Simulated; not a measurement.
## Ni on the 1x1 (111) surface of fcc Ni, ferromagnetic, one in a 2x2 cell, started at the site 'top Ni'

Level of theory: PBE (plane waves to 420 eV, PAW).

Slab: 17 atoms, 6.0 Å thick at the start under the adsorbate (thin: gaps and levels are the slab's own); k 7x7x1, smearing 0.1 eV, dipole-corrected; 8 atoms held, the rest relaxed; symmetry of the start imposed; spin-polarised, no spin-orbit, no U, no dispersion correction. At the end it is bonded to Ni. In PBE this state lies 0.68 eV over the lowest of the starts that converged ('bridge Ni-Ni (span 2.5 Å)').

```json
{
  "adsorption energy against an atom of fcc Ni, ferromagnetic": "182 kJ/mol",
  "work_function_of_the_top_face": "3.83 eV",
  "change_of_the_work_function": "-1.24 eV",
  "change_of_the_step_from_the_bottom_to_the_top_vacuum_level_against_the_clean_slab": "-1.24 eV",
  "energy_released_by_relaxation": "0.77 eV",
  "height of the binding atom over the mean of the host atoms within 0.3 Å of the top one": "1.748 Å",
  "magnetic_moment_of_the_cell": "11.47 μB",
  "nearest_host_atoms_of_the_binding_atom": "Ni at 2.12 Å, Ni at 3.04 Å, Ni at 3.04 Å",
  "largest_move_of_a_host_atom": "0.22 Å",
  "cost": "roughly 30 core-minutes"
}
```

A negative adsorption energy means that the adsorbate is more stable on the surface than in its reference.
